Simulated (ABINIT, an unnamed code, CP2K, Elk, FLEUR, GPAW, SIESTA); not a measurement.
Code comparison for a sheet of ZrS2 (3 atoms in the cell)

Self-consistent single point.

```
CELL_PARAMETERS angstrom
      3.62137     0.00000     0.00000
     -1.81068     3.13620     0.00000
      0.00000     0.00000    16.94733
ATOMIC_POSITIONS crystal
  Zr 0.00000 0.00000 0.50000
  S  0.33333 0.66667 0.58696
  S  0.66667 0.33333 0.41304
```

Shared settings, as the unnamed code writes them: kpoints.mp_grid.grid = 6 6 1; scf.occupations.method = gaussian; scf.occupations.width = 0.05 eV. Potentials and cutoffs stand in the table.

| code | model | largest force (eV/Å) | gap on the mesh (eV) | cutoff |
|---|---|---|---|---|
| Elk | LDA (PW92), all-electron FP-LAPW, Elk's shipped species files, APW+lo basis with extra local orbitals | – | 0.889 | rgkmax 7.5 |
| CP2K | LDA (Pade form), GPW, DZVP-MOLOPT-SR-GTH basis, GTH-PADE potentials (GTH_POTENTIALS) | 0.516 | 0.894 | grid 500 Ry |
| ABINIT | LDA (PW92), norm-conserving pseudopotentials (PseudoDojo nc-sr-04 LDA standard) | 0.466 | 0.877 | 70 Ry |
| FLEUR | LDA (Perdew-Zunger), all-electron FLAPW (FLEUR, film geometry), scalar-relativistic valence | 0.458 | 0.884 | Kmax 4.6 1/bohr |
| SIESTA | LDA PW92, numerical atomic orbitals DZP, PseudoDojo LDA standard norm-conserving potentials (rewritten from UPF to PSML) | 0.382 | 0.711 | grid 400 Ry |
| GPAW | LDA (Perdew-Wang 92), GPAW PAW datasets LDA (gpaw-data 1.0.1) | 0.520 | 0.884 | 600 eV |
| unnamed code | LDA (PW92), default PAW files made with PBE | 0.475 | 0.882 | default |

A dash marks a value that a program does not give, or that is left out as unsure.

Gaps are read on the mesh.

The spread over the programs that give each value: largest force within 0.138 eV/Å; gap on the mesh within 0.183 eV.

CP2K and SIESTA use small atom-centred bases, whose incompleteness enters pressures, forces and empty levels differently from a plane-wave cutoff. Elk and FLEUR treat all electrons, but the usual bases taken here (sphere radii, linearisation, local orbitals, empty states) were not tested for convergence, so the values are no reference for the others. In the gap, SIESTA (by 0.171) lies more than 0.12 eV from the median of the plane-wave programs. In the force vectors, SIESTA (by 0.093) lies more than 0.08 eV/Å from the median of the plane-wave programs.

The starting cell was generated: these elements placed on a structure prototype, without a prior relaxation; it need not be a known phase or ordering of this composition. Its lattice was rescaled in the plane by a random factor within 2.5 % of one.

Keys are those of the unnamed code.
